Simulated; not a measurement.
An input (DFT with r2SCAN, PAW potentials and a 500 eV plane-wave cutoff, no SOC):

Input:
```yaml
crystal:
  lattice:
    - [4.575729413, 0, 0]
    - [-2.2878647065, 3.9626979125, 0]
    - [0, 0, 5.3548202289]
  atoms:
    - { symbol: Cd, position: [0.6666666667, 0.3333333333, 0.25] }
    - { symbol: Cd, position: [0.3333333333, 0.6666666667, 0.75] }
    - { symbol: W, position: [0.6666666667, 0.3333333333, 0.75] }
    - { symbol: W, position: [0.3333333333, 0.6666666667, 0.25] }
basis: { ecutwfc: 500, ecutrho_ratio: 4, xc_grid: 4, fft_grid_basis: typed }
kpoints: { mp_grid: { grid: [12, 12, 9] } }
hamiltonian:
  xc: r2scan
  dispersion: none
  pseudopotentials: { kind: paw }
scf: { occupations: { method: fermi_dirac, width: 0.05 }, convergence: { dr2_threshold: 0.0000000004 } }
output: { forces: true, stress: true }
checkpoint: { write: state.ck, write_every: 1000 }
```

### Question
Which symmetry and how many k-points will the program report, and about how many plane waves at Γ?

### Answer
Space group P63/mmc (ITA 194) with 24 operations, k-points 95 of 1296, and 2485 plane waves at Γ.

No phonon test of stability was made. The final runs are not spin-polarised. The cell was made from CdS by this change: S → W; the result is a hypothetical phase, not in the database extracts checked. CdW (to P6_3/mmc) changed shape or symmetry markedly on relaxing and may have left the parent's structure type.
